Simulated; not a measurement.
Starting geometry of a relaxation of a model of amorphous Ge₁₂Sb₁₂Se₃₆, as a machine-learned potential (CHGNet) left it. It is a model cell: composition and starting density were chosen by hand, and all elements were melted together.

```yaml
crystal:
  lattice:
    - [12.11432, 0.00000, 0.00000]
    - [0.00000, 12.11432, 0.00000]
    - [0.00000, 0.00000, 12.11432]
  atoms:
    - { symbol: Ge, position: [0.58767, 0.77461, 0.50762] }
    - { symbol: Ge, position: [0.29240, 0.52003, 0.91821] }
    - { symbol: Ge, position: [0.09977, 0.29336, 0.10092] }
    - { symbol: Ge, position: [0.86422, 0.38778, 0.96548] }
    - { symbol: Ge, position: [0.93465, 0.07867, 0.26131] }
    - { symbol: Ge, position: [0.99132, 0.52867, 0.80818] }
    - { symbol: Ge, position: [0.35300, 0.52459, 0.25389] }
    - { symbol: Ge, position: [0.55621, 0.49894, 0.49478] }
    - { symbol: Ge, position: [0.11062, 0.77641, 0.92034] }
    - { symbol: Ge, position: [0.45396, 0.97692, 0.91074] }
    - { symbol: Ge, position: [0.43037, 0.37141, 0.67529] }
    - { symbol: Ge, position: [0.49356, 0.99782, 0.57262] }
    - { symbol: Sb, position: [0.94580, 0.40059, 0.50258] }
    - { symbol: Sb, position: [0.43534, 0.26545, 0.40269] }
    - { symbol: Sb, position: [0.13951, 0.89902, 0.34347] }
    - { symbol: Sb, position: [0.63682, 0.96642, 0.18789] }
    - { symbol: Sb, position: [0.88779, 0.77234, 0.39823] }
    - { symbol: Sb, position: [0.93187, 0.93893, 0.71657] }
    - { symbol: Sb, position: [0.51025, 0.29605, 0.01662] }
    - { symbol: Sb, position: [0.13096, 0.26934, 0.79734] }
    - { symbol: Sb, position: [0.20007, 0.97082, 0.65486] }
    - { symbol: Sb, position: [0.81671, 0.49876, 0.25589] }
    - { symbol: Sb, position: [0.74190, 0.07557, 0.92859] }
    - { symbol: Sb, position: [0.34961, 0.80130, 0.16140] }
    - { symbol: Se, position: [0.02428, 0.11980, 0.63815] }
    - { symbol: Se, position: [0.59884, 0.31329, 0.56995] }
    - { symbol: Se, position: [0.63271, 0.88152, 0.93597] }
    - { symbol: Se, position: [0.54675, 0.08081, 0.38599] }
    - { symbol: Se, position: [0.05502, 0.81545, 0.57337] }
    - { symbol: Se, position: [0.27585, 0.68625, 0.34228] }
    - { symbol: Se, position: [0.09839, 0.96878, 0.87806] }
    - { symbol: Se, position: [0.67079, 0.18079, 0.12179] }
    - { symbol: Se, position: [0.36760, 0.51810, 0.55586] }
    - { symbol: Se, position: [0.85899, 0.96824, 0.11504] }
    - { symbol: Se, position: [0.54747, 0.15523, 0.84255] }
    - { symbol: Se, position: [0.41896, 0.02538, 0.10401] }
    - { symbol: Se, position: [0.25060, 0.36070, 0.27905] }
    - { symbol: Se, position: [0.92977, 0.71440, 0.83687] }
    - { symbol: Se, position: [0.26521, 0.70262, 0.82697] }
    - { symbol: Se, position: [0.41741, 0.59793, 0.07871] }
    - { symbol: Se, position: [0.86185, 0.98930, 0.42343] }
    - { symbol: Se, position: [0.12868, 0.07736, 0.21291] }
    - { symbol: Se, position: [0.54548, 0.78085, 0.31653] }
    - { symbol: Se, position: [0.54382, 0.45092, 0.29770] }
    - { symbol: Se, position: [0.31195, 0.21200, 0.67892] }
    - { symbol: Se, position: [0.94943, 0.20642, 0.97113] }
    - { symbol: Se, position: [0.27876, 0.02615, 0.45387] }
    - { symbol: Se, position: [0.26809, 0.28038, 0.96962] }
    - { symbol: Se, position: [0.10125, 0.46813, 0.64908] }
    - { symbol: Se, position: [0.48815, 0.46625, 0.83671] }
    - { symbol: Se, position: [0.67592, 0.92253, 0.61540] }
    - { symbol: Se, position: [0.02818, 0.49521, 0.01901] }
    - { symbol: Se, position: [0.70065, 0.44761, 0.05417] }
    - { symbol: Se, position: [0.00450, 0.55712, 0.36986] }
    - { symbol: Se, position: [0.70379, 0.61534, 0.56029] }
    - { symbol: Se, position: [0.89133, 0.26938, 0.30314] }
    - { symbol: Se, position: [0.82989, 0.41868, 0.77092] }
    - { symbol: Se, position: [0.79473, 0.70857, 0.21089] }
    - { symbol: Se, position: [0.40926, 0.81087, 0.58829] }
    - { symbol: Se, position: [0.12503, 0.77696, 0.11783] }
```

Method: PBE-D3(BJ), scalar-relativistic without spin-orbit coupling, PAW (unnamed code default set, large-core Se) (plane waves to 420 eV). Sampling: one k-point at (1/4, 1/4, 1/4); Fermi-Dirac width 0.05 eV; no spin polarisation. The cell may change its volume and shape.

Bonds are counted up to Ge-Ge 2.85 Å, Ge-Sb 3.11 Å, Ge-Se 2.86 Å, Sb-Sb 3.34 Å, Sb-Se 3.06 Å, Se-Se 2.76 Å.

What does the relaxation do?

The energy falls by 119 meV/atom in 48 steps, and the largest force component goes from 0.93 to 0.030 eV/Å. The run converged. The volume changes by -2.2 %, to 1738.2 Å³ (the energy change holds a step of up to some meV/atom where a fresh plane-wave basis is taken at the new cell). Stress components of up to 0.0 GPa stay. Mean coordination at one set of cut-offs (metal atoms count anions alone where O, N, F or Cl are present): Ge 3.67 to 3.67, Sb 4.00 to 3.58, Se 2.56 to 2.31.

Which 12 atoms move most, and how (Å, apart from the cell's own change and a common shift)?


| atom | dx | dy | dz |
|---|---|---|---|
| Sb24 | 0.68 | -0.48 | 2.08 |
| Se33 | 0.60 | 0.63 | 1.11 |
| Se50 | -0.73 | -0.30 | 1.15 |
| Se45 | -0.66 | 0.99 | -0.69 |
| Sb19 | -1.00 | -0.89 | 0.13 |
| Se41 | -0.68 | 0.41 | -1.01 |
| Se43 | 0.94 | -0.64 | 0.51 |
| Se26 | -0.28 | 0.24 | 1.19 |
| Se53 | -0.13 | -0.70 | -1.00 |
| Se30 | 0.13 | -0.98 | 0.65 |
| Sb22 | -0.18 | 0.32 | -1.11 |
| Se34 | 0.07 | 0.03 | -1.16 |
